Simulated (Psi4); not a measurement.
Psi4 1.11, CCSD(T)/cc-pvdz, cc_type df, scf_type df, freeze_core True: Se(Cl)(Me) (C[Se]Cl), 6 atoms. The geometry is a generated start, not checked to be a minimum at this level.

```yaml
task: energy
basis: cc-pvdz
memory: 7 GB
cc_type: df
scf_type: df
freeze_core: true
guess: auto, which took SAD (default)
diis_max_vecs: 10 (default)
scf_initial_accelerator: adiis (default)
e_convergence: 1e-08 (default)
d_convergence: 1e-08 (default)
basis functions (reference run): 74
```

```xyz
6

Se    -0.5492    -0.6771     1.1808
Cl    -1.7325    -1.7371    -0.2498
C      0.4359     0.4513    -0.0727
H      1.1364     1.0376     0.5135
H     -0.2591     1.1062    -0.5949
H      0.9685    -0.1810    -0.7770
```
Charge 0, spin multiplicity 1.

Differences are taken against the run with method = ccsd(t); no run here is proven converged. Each setting ran once; only counts and results are compared.

Settings tried, all else as in the reference:
- method = fno-ccsd(t), occ_tolerance = 0.0003
- method = fno-ccsd(t), occ_tolerance = 0.003
- method = fno-ccsd(t), occ_tolerance = 0.001

Which settings reproduce the reference to 10 meV/atom in energy?

Within it: method = fno-ccsd(t), occ_tolerance = 0.0003. Outside: method = fno-ccsd(t), occ_tolerance = 0.001; method = fno-ccsd(t), occ_tolerance = 0.003.

| setting | virtual orbitals kept | energy against the reference |
|---|---|---|
| the reference | — | — |
| method = fno-ccsd(t), occ_tolerance = 0.0003 | 40 | +0.74 meV/atom |
| method = fno-ccsd(t), occ_tolerance = 0.001 | 31 | +15 meV/atom |
| method = fno-ccsd(t), occ_tolerance = 0.003 | 25 | +37 meV/atom |

Total energies are compared; such shifts often cancel in part in energy differences. The FNO energies hold the MP2 energy of the dropped orbitals. Also tried and not ranked: method = fno-ccsd(t), occ_tolerance = 0.0001 (same energy as a listed run); method = fno-ccsd(t), occ_tolerance = 3e-05 (same energy as a listed run); method = fno-ccsd(t), occ_tolerance = 1e-05 (same energy as a listed run); method = fno-ccsd(t), occ_tolerance = 1e-06 (same energy as a listed run). The tolerance is a choice made for this comparison.
